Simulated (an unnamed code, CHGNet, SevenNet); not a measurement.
## Equilibrium volume per atom of PbS (rock salt within tiny displacements; start mp-21276, labelled Pnma, No. 62) at several levels of theory

No measured value is used here.

```tsv
level (code)	value (Å³/atom)
CHGNet 0.3.0 (CHGNet)	27.16
SevenNet-0 (SevenNet)	27.14
SevenNet-l3i5 (SevenNet)	27.12
PBE (unnamed code)	27.13
PBEsol (unnamed code)	25.72
```

Density-functional levels without +SOC have no spin–orbit coupling. At every level the orthorhombic cell of eight atoms relaxed to the rock-salt structure (galena) or very near it, so these are in effect rock salt's volumes, not those of a distinct Pnma phase. The relaxations could not lower the start's symmetry. The unnamed code's density-functional and Hartree–Fock values are scalar-relativistic unless marked +SOC, with PAW data made under PBE.

Machine-learned potentials (CHGNet 0.3.0, SevenNet-0, SevenNet-l3i5) are trained on DFT data, which may include these solids.

A start named mp-… is a Materials Project structure.

The unnamed code is an electronic-structure program.
